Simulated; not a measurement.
# RbCl under a change: 2 layers

Base system: RbCl in the rock salt structure (space group Fm-3m, No. 225; a = 6.6138 Å). Axes: x, y, z lie along the cube axes.

The change: a free-standing slab of 2 layers (4 atoms, 2 a layer) is cut normal to the z axis, with 15 Å of vacuum and the in-plane cell held at bulk.

Calculations: r2SCAN (plane waves to 500 eV, PAW, spin-orbit coupling left out). Settings: 7×7×1 k-points, 0.05 eV Fermi–Dirac smearing, for the changed cell.

- Layer's space group (with vacuum) = P4/nmm (No. 129)
- Shortest interatomic distance = 3.250 Å (base 3.307 Å)
- Band gap = 5.51 eV (base 5.55 eV)
- Gap character = direct at Γ
- Valence-band top at Γ (three highest levels, from the VBM) = 0.00, 0.00, -0.06 eV (base 0.00, 0.00, 0.00 eV)
- Excess energy per area of both faces (slab less bulk energy over the cell's area: twice a surface energy) = 0.26 J/m²
- Thickness between the outermost nuclei = 3.25 Å

Cost of the whole job for the changed cell (relaxation, final SCF and bands): very roughly 50 core-seconds.

Slab and bulk use different k-meshes, which limits the precision of the excess energy. Whether these cells are dynamically stable was not tested. k-point labels follow each cell's own Brillouin zone.

The program is a code for electronic structure.
